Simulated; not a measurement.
Cost and result by functional for the adsorption energy of Cl on the 1x1 (110) surface of bcc Ta, one in a 2x2 cell, started at the site 'bridge Ta-Ta (span 3.3 Å)', in the program (plane waves, PAW). Single points on the PBE structure, on one kind of machine; costs are rough ratios of the slab run's core time (references not counted) to the cheapest single point. r2SCAN's cost holds its higher cutoff (500 against 420 eV). Differences are taken against r2SCAN for comparison alone: no measured value is at hand, so the table doesn't rank accuracy.

Slab: 17 atoms, 6.8 Å thick at the start under the adsorbate (thin: gaps and levels are the slab's own); k 5x5x1, smearing 0.1 eV, dipole-corrected; 8 atoms held, the rest relaxed; symmetry of the start imposed; no spin, no spin-orbit, no U, no dispersion correction. At the end it is bonded to 4 Ta. In PBE it is, or lies within 0.03 eV of, the lowest of the starts that converged. These notes are the PBE run's. Adsorption energies are against ½ Cl2(g). A negative adsorption energy means that the adsorbate is more stable on the surface than in its reference.

```tsv
functional	relative cost	adsorption energy (eV)	less r2SCAN (eV)
RPBE	1	-2.95	0.69
r2SCAN	2	-3.64	0.00
PBE (the relaxed run's value)	–	-3.19	0.46
```

The values span 0.69 eV, while the single points' costs differ by a factor of roughly 2. Differences are of unrounded values.

The program is a first-principles code.
